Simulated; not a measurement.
# Step by step: surface energy of the InSe(0001) slab, the mean of its two faces

Consider the surface energy of the InSe(0001) slab, the mean of its two faces. Reaction: 2 InSe (R3m) → cell A.

A: a slab of InSe (R3m) cut along (0001), 4 atoms, hexagonal cell of 4.04 Å (14.1 Å²), symmetry P-6m2 within 0.02 Å, 5.4 Å thick under 16 Å of vacuum, in-plane vectors held at the crystal's; planes from bottom to top: Se | In × 2 | Se; all atoms within 0.5 Å of the crystal's sites, in a cell too small to show a reconstruction; spin state with PBE: run without spin.

Method: PAW, neutral cells at 0 K with nuclei at rest, on structures from PBE+D3(BJ). The program runs with its PAW set soft_1. Other levels take these structures. The lattices are those relaxed with PBE+D3(BJ), so at other levels the solids can be strained. The runs are scalar-relativistic, without spin-orbit coupling.

Total energies of the cells in eV, at zero smearing width. They compare only within one column; the weights balance every element.

```
cell                atoms  weight     r2SCAN+D4
------------------  -----  ------  ------------
A: InSe(0001) slab      4      +1  -22183.00591
InSe (R3m)              4      −1  -22183.17871
```

r2SCAN+D4: (-22183.00591) − (-22183.17871) = 0.1728 eV; dividing by 2 × 14.115 Å² and converting at 16.022 J/m² per eV/Å² gives 0.10 J/m².
